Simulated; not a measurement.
**Ta: energy against volume**

Ta (bcc, Im-3m, 18.068 Å³/atom at rest, cube axes along x, y and z) under an equal strain ε along all three axes. r2SCAN in a plane-wave DFT program (PAW, default set), 500 eV, 28×28×28 Γ-centred mesh, Fermi-Dirac smearing 0.10 eV; ions are relaxed within the symmetry of each cell.

Here V stands for volume and E for E less E0.

| volume (Å³/atom) | E less E0 (meV/atom) | pressure (GPa) |
|---|---|---|
| 17.006 | 41.90 | 13.63 |
| 17.267 | 23.04 | 9.92 |
| 17.532 | 9.91 | 6.42 |
| 17.798 | 2.30 | 3.12 |
| 18.068 | 0.00 | 0.00 |
| 18.341 | 2.82 | -2.94 |
| 18.616 | 10.56 | -5.71 |
| 18.893 | 23.04 | -8.31 |
| 19.174 | 40.07 | -10.76 |
| 19.744 | ? | ? |

Taking the third-order Birch-Murnaghan form, a cubic in V^(-2/3) for E over the 9 complete rows: With u = V^(-2/3) - 0.145, the rows have u = 0.006216, 0.004689, 0.003176, 0.001696, 0.000231, -0.001214, -0.002633, -0.004028, -0.005409. Least squares gives E = 0.108 - 762.8·u + 1215355·u² - 1806525·u³. Residuals (row less fit): 0.008, -0.027, 0.023, -0.001, 0.003, -0.008, -0.015, 0.023, -0.008; standard error 0.021 (degrees of freedom: 5). Its minimum lies at u = 0.000314, so V0 = (0.145314)^(-3/2) = 18.05. There d²E/du² = 2427000 and d³E/du³ = -1.084e7, so B0 = (4/9) × 18.05^(-7/3) × 2427000 × 0.160218 = 202 GPa (the last factor turns the table's units into GPa).

Question: What does the fit predict for E at V = 19.744, and how far is the calculated value from it?

Answer: u = -0.008108, so E = 0.108 - 762.8 × (-0.008108) + 1215355 × (-0.008108)² - 1806525 × (-0.008108)³ = 87.153 meV/atom. The calculation gives 87.06 meV/atom, 0.093 meV/atom below the prediction (0.1 % of the range of E in the table). The row lies outside the fitted rows, so this is an extrapolation. From the scatter of the fitted rows alone, a prediction at this place has a standard error of 0.085 meV/atom, so the miss is 1.1 times that.

In a metal these values are sensitive to mesh and smearing; energies are taken to zero smearing, stresses follow the free energy. Other structures, which can take over under pressure, weren't tried. Rows are the converged runs of the series near zero and its far end; series whose fitted rows scatter by over a few per cent of the range, as at a crossing or softening among them, aren't shown in this form.
